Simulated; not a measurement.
Start of a relaxation of a single helical Se chain:

```yaml
crystal:
  lattice:
    - [12.50000, 0.00000, 0.00000]
    - [0.00000, 13.00000, 0.00000]
    - [0.00000, 0.00000, 4.95000]
  atoms:
    - { symbol: Se, position: [0.56000, 0.50000, 0.00000] }
    - { symbol: Se, position: [0.44000, 0.56662, 0.33333] }
    - { symbol: Se, position: [0.44000, 0.43338, 0.66667] }
```

Method: PBE+D3(BJ) (plane waves to 420 eV, PAW). Mesh 1×1×62. No spin polarisation, so a magnetic state wasn't tested. One-dimensional cell, images about 11 Å apart. An idealised model. Values not marked SOC lack spin–orbit coupling. Fermi–Dirac width 0.02 eV. Atoms and the period are free.

Problem. What does it relax into, and how much energy is released?

Solution. The free energy falls by 0.023 eV a period.

```yaml
crystal:
  lattice:
    - [12.50000, 0.00000, 0.00000]
    - [0.00000, 13.00000, 0.00000]
    - [0.00000, 0.00000, 4.91716]
  atoms:
    - { symbol: Se, position: [0.55824, 0.50000, 0.00000] }
    - { symbol: Se, position: [0.44088, 0.56515, 0.33333] }
    - { symbol: Se, position: [0.44088, 0.43485, 0.66667] }
```
